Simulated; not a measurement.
```yaml
crystal:
  lattice:
    - [4.05397, 0.00000, 0.00000]
    - [0.00000, 5.73216, 0.00000]
    - [0.00000, 0.00000, 35.19181]
  atoms:
    - { symbol: Zn, position: [0.00000, 0.01264, 0.99989] }
    - { symbol: S, position: [0.50000, 0.24787, 0.99932] }
    - { symbol: Zn, position: [0.50000, 0.51067, 0.05205] }
    - { symbol: S, position: [0.00000, 0.74991, 0.05239] }
    - { symbol: Zn, position: [0.00000, 0.00953, 0.10539] }
    - { symbol: S, position: [0.50000, 0.25000, 0.10511] }
    - { symbol: Zn, position: [0.50000, 0.50903, 0.15822] }
    - { symbol: S, position: [0.00000, 0.74945, 0.15834] }
    - { symbol: Zn, position: [0.00000, 0.00903, 0.21138] }
    - { symbol: S, position: [0.50000, 0.24945, 0.21126] }
    - { symbol: Zn, position: [0.50000, 0.50953, 0.26420] }
    - { symbol: S, position: [0.00000, 0.75000, 0.26449] }
    - { symbol: Zn, position: [0.00000, 0.01067, 0.31755] }
    - { symbol: S, position: [0.50000, 0.24991, 0.31721] }
    - { symbol: Zn, position: [0.50000, 0.51264, 0.36971] }
    - { symbol: S, position: [0.00000, 0.74787, 0.37028] }
    - { symbol: Zn, position: [0.00000, 0.99281, 0.42470] }
    - { symbol: Se, position: [0.50000, 0.24717, 0.42570] }
    - { symbol: Zn, position: [0.50000, 0.49552, 0.48345] }
    - { symbol: Se, position: [0.00000, 0.74659, 0.48296] }
    - { symbol: Zn, position: [0.00000, 0.99612, 0.54064] }
    - { symbol: Se, position: [0.50000, 0.24609, 0.54096] }
    - { symbol: Zn, position: [0.50000, 0.49665, 0.59848] }
    - { symbol: Se, position: [0.00000, 0.74662, 0.59833] }
    - { symbol: Zn, position: [0.00000, 0.99666, 0.65593] }
    - { symbol: Se, position: [0.50000, 0.24666, 0.65606] }
    - { symbol: Zn, position: [0.50000, 0.49666, 0.71366] }
    - { symbol: Se, position: [0.00000, 0.74666, 0.71354] }
    - { symbol: Zn, position: [0.00000, 0.99665, 0.77111] }
    - { symbol: Se, position: [0.50000, 0.24662, 0.77127] }
    - { symbol: Zn, position: [0.50000, 0.49612, 0.82896] }
    - { symbol: Se, position: [0.00000, 0.74609, 0.82863] }
    - { symbol: Zn, position: [0.00000, 0.99552, 0.88615] }
    - { symbol: Se, position: [0.50000, 0.24659, 0.88664] }
    - { symbol: Zn, position: [0.50000, 0.49281, 0.94489] }
    - { symbol: Se, position: [0.00000, 0.74717, 0.94389] }
```

Methods: PBE (plane waves to 420 eV, PAW); r2SCAN (plane waves to 500 eV, PAW); HSE06 (plane waves to 420 eV, PAW). Geometries and values that name no level are of the first. Spin–orbit coupling is left out; PBE gaps are too small against experiment. Its k-point mesh 6×4×1, Fermi–Dirac width 0.01 eV. HSE06 ran on meshes of its own (5×4×5); its edges and gaps are taken over the mesh and over extra points off it, mostly where PBE has its edges.

**Question.** This cell holds two materials in layers. Name them, and give its gap and band alignment.

**Answer.** A (110) superlattice of 8 layers of ZnS and 10 of ZnSe (both in the zinc blende type), in-plane lattice that of ZnSe; the cell holds Zn18S8Se10. Offsets are the edge of ZnSe less that of ZnS.
```
Quantity                                                                               Result
----------------------------------------------------------------------  ---------------------
strain of bulk ZnS held on this lattice, in plane and along the normal  +5.32 %, then -3.03 %
PBE gap of the superlattice over the mesh and listed points off it                    1.15 eV
r2SCAN gap of the superlattice over the mesh and listed points off it                 1.68 eV
valence offset, ZnSe less ZnS (PBE)                                                  +0.28 eV
conduction offset, ZnSe less ZnS (PBE)                                               +0.06 eV
valence offset, ZnSe less ZnS (HSE06 edges on the PBE line-up)                       +0.35 eV
conduction offset, ZnSe less ZnS (HSE06 edges on the PBE line-up)                    +0.07 eV
alignment (HSE06 edges on the PBE line-up)                                type II (staggered)
valence offset (r2SCAN)                                                              +0.29 eV
conduction offset (r2SCAN)                                                           +0.12 eV
alignment (r2SCAN)                                                        type II (staggered)
```
